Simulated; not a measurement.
Worked example: self-consistent single point of ZnS (P6_3mc, 28 atoms in the cell) in the unnamed code.

Level of theory: PBE, PAW files (plane waves; the unnamed code).

The change in words: lattice scaled by 0.985; basis.ecutwfc: 30.9 Ry → 18.4 Ry. Reference geometry:
```
ZnS
1.0
    3.78920     0.00000     0.00000
   -1.89460     3.28155     0.00000
    0.00000     0.00000    43.38647
Zn S
14 14
Cartesian
  1.89460   1.09385   3.10213
  0.00000   2.18770  24.79537
  0.00000   0.00000  27.89316
  0.00000   0.00000   6.19993
  0.00000   2.18770  34.08875
  1.89460   1.09385  12.39551
  0.00000   0.00000  15.49765
  0.00000   0.00000  37.19088
  1.89460   1.09385  40.28868
  0.00000   2.18770  18.59544
  0.00000   2.18770   9.29772
  1.89460   1.09385  30.99096
  0.00000   2.18770   0.00000
  1.89460   1.09385  21.69324
  0.00000   2.18770  20.91228
  1.89460   1.09385  42.60551
  0.00000   2.18770   2.32551
  1.89460   1.09385  24.01875
  1.89460   1.09385  14.72103
  0.00000   2.18770  36.41426
  0.00000   0.00000  17.81882
  0.00000   0.00000  39.51206
  1.89460   1.09385  33.31213
  0.00000   2.18770  11.61890
  0.00000   0.00000   8.52110
  0.00000   0.00000  30.21434
  1.89460   1.09385   5.42331
  0.00000   2.18770  27.11654
```

Reference input (self-consistent single point, DFT, PBE, plane waves, PAW files): basis.ecutwfc = 30.9 Ry; kpoints.mp_grid.grid = 5 5 1; hamiltonian.xc = pbe; hamiltonian.pseudopotentials = {kind: paw} (the program's default PAW files); scf.occupations.method = fixed. This run's input differs from it in these lines:

Unnamed-code input:
```diff
@@ -2,5 +2,5 @@
   lattice:
-    - [3.78920400, 0.00000000, 0.00000000]
-    - [-1.89460200, 3.28154700, 0.00000000]
-    - [0.00000000, 0.00000000, 43.38647000]
+    - [3.73236600, 0.00000000, 0.00000000]
+    - [-1.86618300, 3.23232400, 0.00000000]
+    - [0.00000000, 0.00000000, 42.73567300]
   atoms:
@@ -35,3 +35,3 @@
 basis:
-  ecutwfc: 30.9 Ry
+  ecutwfc: 18.4 Ry
 kpoints:
```

Log, with long lists cut:

```
SCF iter   1: F=—  HF=-59103.405808 eV  |F-HF|=—  |Δ(HF+E_count)|=         —  Δρ=3.81e-2  dr2=5.27e0  ethr=3.10e-3  ⟨swp⟩=5.0  Hψ=2997  notcnv=0  defer=110
all-band conjugate gradients solve this SCF's bands
preconditioner: auto → Resta (q_TF=auto, 2.421 Å⁻¹)
SCF iter   2: F=—  HF=-59102.043739 eV  |F-HF|=—  |Δ(HF+E_count)|=    1.36e0  Δρ=2.79e-2  dr2=2.55e0  ethr=2.09e-3  ⟨swp⟩=2.6  Hψ=1223  notcnv=0  defer=122
   [... lines left out ...]
SCF iter   7: F=—  HF=-59101.401063 eV  |F-HF|=—  |Δ(HF+E_count)|=   2.96e-4  Δρ=3.37e-5  dr2=5.80e-6  ethr=9.77e-8  ⟨swp⟩=2.0  Hψ=1292  notcnv=0  defer=123
SCF iter   8: F=—  HF=-59101.401053 eV  |F-HF|=—  |Δ(HF+E_count)|=   1.03e-5  Δρ=2.69e-5  dr2=1.93e-6  ethr=2.30e-9  ⟨swp⟩=2.0  Hψ=1336  notcnv=0  defer=104
SCF iter   9: F=—  HF=-59101.401053 eV  |F-HF|=—  |Δ(HF+E_count)|=   3.99e-7  Δρ=6.99e-6  dr2=2.24e-7  ethr=7.68e-10  ⟨swp⟩=2.0  Hψ=1253  notcnv=0  defer=104
SCF iter  10: F=-59101.401053 eV  HF=-59101.401053 eV  |F-HF|=2.06e-8  |Δ(HF+E_count)|=   2.72e-7  Δρ=1.85e-6  dr2=2.72e-8  ethr=3.97e-11  ⟨swp⟩=20.0  Hψ=5476  notcnv=0
SCF 1 converged in 10 iterations: F = -59101.401053 eV  dr2 = 2.72e-8
Free energy (F): -59101.401053 eV
Internal energy: -59101.401053 eV  (E = F + TS)
E sigma→0 (E₀):  -59101.401053 eV
Fermi energy:    6.622457 eV
--- Forces (eV/Å), atoms counted from 1 ---
  atom   1  Zn     0.00000000     0.00000000     0.01201897
  atom   2  Zn     0.00000000    -0.00000000     0.01201897
  atom   3  Zn     0.00000000    -0.00000000     0.00090274
  atom   4  Zn    -0.00000000     0.00000000     0.00090274
  atom   5  Zn     0.00000000    -0.00000000     0.03100150
   [... 19 lines left out ...]
  atom  25  S      0.00000000    -0.00000000    -0.00067564
  atom  26  S      0.00000000     0.00000000    -0.00067564
  atom  27  S      0.00000000    -0.00000000    -0.00528700
  atom  28  S     -0.00000000     0.00000000    -0.00528700
--- Stress (GPa, compression-positive) ---
        8.567135       0.000000      -0.000000
        0.000000       8.567135       0.000000
       -0.000000       0.000000       8.374983
  P = ⅓ Tr σ = 8.5031 GPa (85.031 kbar)
  The stress holds the Pulay correction. Without it, at fixed plane waves, as pw.x and ABINIT print it: P = -24.1860 GPa
```

The run converged in 10 iterations. Against the reference run the free energy goes up by 591 meV/atom, the pressure goes from 3.55 to 8.50 GPa, the largest force goes from 0.028 to 0.034 eV/Å and the gap on the mesh goes from 2.214 to 2.540 eV.

The starting cell comes from a database of computed structures (which also holds hypothetical and non-ambient phases and stackings), without a prior relaxation at this level. Its lattice was rescaled by a random factor within 2.5 % of one. For this run, on top of that: lattice scaled by 0.985. The unnamed code's pressure includes its estimate of the finite-basis (Pulay) stress. Without the estimate this run gives -24.19 GPa. The cutoff lies below the one recommended for these files, and most of the rise in free energy comes from this smaller basis, not from the compression.
